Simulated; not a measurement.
## Defect calculation: B vacancy + Te on the P site (V_B+Te_P) in zinc-blende BP

Level of theory: PBE, PAW (plane waves to 420 eV). Cell: 64 sites, 2×2×2; final energies on a 2×2×2 shifted mesh. Sites at the start: the B site; P 1.97 Å away. Energies of charged states are corrected for periodic images (point charge plus alignment at distant sites). Dielectric constants: PBE linear response of the host. Host gap at this level: 1.25 eV. Finite-size and sampling errors can reach tenths of an eV here. Spin–orbit coupling is left out, which can matter for Te. Each state is the lowest found from its start. Charges −1 and −2 were run from one starting moment each, so their 0.00 eV in the last column is no comparison of spin states.

```tsv
charge	moment (μB)	largest move off a lattice site (Å)	image correction with alignment (eV)	above the lowest spin state (eV)
0	2.0	0.33	0.00	0.00
0†	not spin-polarised	0.25	0.00	0.04
−1†	1.0	0.28	0.05	0.00
−2†	not spin-polarised	0.33	0.45	0.00
```

† Not settled in this cell, so no level is given: charge 0 without spin polarisation (so its 0.04 eV is rough too) and charge −1: a level filled in part; charge −2: level within 0.1 eV of a band edge or past it.

All states together cost roughly 30 core-minutes.
